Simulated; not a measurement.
zinc blende InP, (110) cell, strained to AlAs (held in plane at the lattice of AlAs): strain -3.85 and -3.89 % in plane, +2.99 % along the normal after relaxing.

```xyz
4
Lattice="4.0512 0.0000 0.0000 0.0000 5.7272 0.0000 0.0000 0.0000 4.3396" Properties=species:S:1:pos:R:3 pbc="T T T"
In     0.0000    -0.0372     0.0000
P      2.0256     1.4690     0.0000
In     2.0256     2.8264     2.1698
P      0.0000     4.3326     2.1698
```

Methods: PBE (plane waves to 420 eV, PAW); r2SCAN (plane waves to 500 eV, PAW); PBE with spin-orbit coupling (plane waves to 420 eV, PAW); HSE06 (plane waves to 420 eV, PAW). Geometries and values that name no level are of the first. Values not marked SOC have no spin–orbit coupling; PBE gaps are too small against experiment. Its k-point mesh 8×6×7, Fermi–Dirac width 0.01 eV. HSE06 ran on meshes of its own (5×4×5); its edges and gaps are taken over the mesh and over extra points off it, mostly where PBE has its edges.

All levels ran on one geometry.

```json
[
 {"level": "PBE", "mesh": "8×6×7", "gap (eV)": "0.46", "valence edge over the mean potential (eV)": "3.84", "conduction edge (eV)": "4.30"},
 {"level": "r2SCAN", "mesh": "8×6×7", "gap (eV)": "0.88", "valence edge over the mean potential (eV)": "3.67", "conduction edge (eV)": "4.55"},
 {"level": "HSE06", "mesh": "5×4×5", "gap (eV)": "1.21", "valence edge over the mean potential (eV)": "3.43", "conduction edge (eV)": "4.64"},
 {"level": "PBE+SOC", "mesh": "8×6×7", "gap (eV)": "0.45", "valence edge over the mean potential (eV)": "3.84", "conduction edge (eV)": "4.30"}
]
```
